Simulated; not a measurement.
Starting structure for a constructed model of the (111) surface of fcc Rh, a layer of V in place of the third plane (bottom of the slab: a bare face, its two planes held).

```xyz
6
Lattice="2.7082 0.0000 0.0000 -1.3541 2.3454 0.0000 0.0000 0.0000 27.5000" Properties=species:S:1:pos:R:3 pbc="T T T"
Rh     0.0000     1.5636     8.1559
Rh     1.3541     0.7818    10.3671
Rh     0.0000     0.0000    12.5784
V      0.0000     1.5636    14.8556
Rh     1.3541     0.7818    17.1329
Rh     0.0000     0.0000    19.3441
```

Computed with PBE (plane waves to 420 eV, PAW).

Set-up: 6 atoms, 11.2 Å thick at the start with caps and adatoms (thin: gaps and levels are the slab's own); mesh 16x16x1; 0.1 eV smearing; dipole correction on; 2 atoms held, the rest relaxed; symmetry of the start imposed; spin-polarised, no spin-orbit, no U. Held atoms (counted from 1): 1, 2.

Problem. Which atoms move most when this structure relaxes, how far, and what energy is gained?

Solution. the energy falls by 0.20 eV. In PBE it lies 0.53 eV a 1x1 cell over the lowest computed structure of the same composition (a layer of V in place of the second plane). Moves over a fifth of the largest (Å, atoms counted from 1):

```tsv
atom	Δx	Δy	Δz
Rh5	0.00	0.00	-0.28
Rh6	0.00	0.00	-0.23
V4	0.00	0.00	-0.10
Rh3	0.00	0.00	0.08
```

Path of the relaxation:

| step | E − E_final (eV) | largest force component (eV/Å) |
|---|---|---|
| 1 | 0.197 | 1.086 |
| 2 | 0.011 | 0.241 |
| 3 | 0.005 | 0.178 |
| 4 | 0.000 | 0.013 |
| 5 | 0.000 | 0.013 |
